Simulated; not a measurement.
Data:

```xyz
2
Lattice="0.0000 3.1089 3.0778 3.1089 0.0000 3.0778 3.1089 3.1089 0.0000" Properties=species:S:1:pos:R:3 pbc="T T T"
Pb     0.0000     0.0000     0.0000
Se     3.1089     3.1089     3.0778
```

No spin polarisation.

Computed with Kohn–Sham DFT with the PBE functional, run with PAW and 420 eV plane waves, without spin-orbit coupling. Settings: 9×9×9 k-points, 0.05 eV Fermi–Dirac smearing.

Question: Predict the band gap, pressure and space group.

Answer: The band gap is 0.40 eV, the pressure (mean of the normal stresses, compression positive) comes out as 0.48 GPa and the space group is I4/mmm (No. 139).

Spin-orbit coupling, missing from the scalar runs, can matter with Pb. The cells carry an imposed strain or load. No phonon test of stability was made. The cell was made from PbSe in the rock salt structure (space group Fm-3m, No. 225) by this change: uniaxial strain ε_zz = −1.00 %.
